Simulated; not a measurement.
Base system: Rb in the bcc (W type) structure (space group Im-3m, No. 229; a = 5.7485 Å).

The other end (x = 1) is H in a hypothetical, non-molecular bcc (W type) structure (space group Im-3m, No. 229): 2.93 Å³/atom, gap zero.

Calculations: r2SCAN, scalar-relativistic without spin-orbit coupling.

Before the change:

The density is 1.49 g/cm³ and the band gap is zero.

Perturbation: H replaces 75.0 % of the Rb, ordered in a cell of 4 atoms (starting symmetry P2/m) and fully relaxed. The cell leaves the bcc arrangement for an orthorhombic one (Pmmm), in which two of the three H atoms pair into an H₂ molecule (0.75 Å) and the third stays unpaired, with Rb as its nearest neighbours (2.86 Å).

Tabulated Pauling electronegativity and covalent radius: Rb 0.82, 2.20 Å; H 2.20, 0.31 Å.

Starting cell:

```xyz
4
Lattice="-1.8648 1.8648 1.8648 3.7296 3.7296 0.0000 -1.8648 1.8648 -5.5944" Properties=species:S:1:pos:R:3 pbc="T T T"
H      0.0000     0.0000     0.0000
H     -1.8648     1.8648    -1.8648
H      0.0000     3.7296    -3.7296
Rb     0.0000     3.7296     0.0000
```

Task: Estimate the effect on the density.

Result: The density increases by 0.17 g/cm³ (1.49 g/cm³ → 1.66 g/cm³).

Task: What does the calculation give for the electron mass after the change?

Result: The electron mass (principal values) amounts to 0.45, 0.61, 1.1 mₑ.

Task: Estimate the effect on the band gap.

Result: The band gap becomes 2.10 eV (base: zero).

The values after the change are those of one ordered, hypothetical compound RbH₃ with H₂ units, not of a random bcc alloy. Effective masses come from finite differences of ±0.01 Å⁻¹. Relaxations keep the symmetry of their start, so a distortion to a lower symmetry is not found.
